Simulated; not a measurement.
# Effective masses and thermopower of Mg2Si under load (space group Immm)

Here is the system:

```yaml
crystal:
  lattice:
    - [0.01592, 3.18038, 3.16499]
    - [3.18038, 0.01592, 3.16499]
    - [3.19630, 3.19630, 0.00000]
  atoms:
    - { symbol: Mg, position: [0.24963, 0.24963, 0.25037] }
    - { symbol: Mg, position: [0.75037, 0.75037, 0.74963] }
    - { symbol: Si, position: [0.00000, 0.00000, 0.00000] }
```

All values below come from r2SCAN with spin-orbit coupling, rigid bands (plane waves, PAW). Condition of this run: uniaxial stress along [110] of -1 GPa (compression positive) (the target of the relaxation). Cell: cell and atoms relaxed with r2SCAN, then loaded as said.

- band gap: 0.40 eV
- electron conductivity mass (300 K, dilute): 0.25 (x), 0.25 (y), 0.39 (z) mₑ
- hole conductivity mass (300 K, dilute): 0.41 mₑ
- effective density of states N_c (300 K): 6.5e18 cm⁻³
- effective density of states N_v (300 K): 2.9e19 cm⁻³
- density-of-states mass, electrons: 0.41 mₑ
- density-of-states mass, holes: 1.11 mₑ
- Seebeck coefficient, n-type 1e19 cm⁻³, 300 K: -237 μV/K
- Seebeck coefficient, p-type 1e19 cm⁻³, 300 K: 359 μV/K
- best p-type power factor at 300 K for τ = 10 fs (best axis; densities from 1e16 to 1e21 cm⁻³ tried, whether or not they can be reached): 21 μW/(cm·K²) at 1e20 cm⁻³

Rigid bands; masses and Seebeck coefficients take one relaxation time τ for all states and one kind of carrier; polarons and phonon drag are left out.
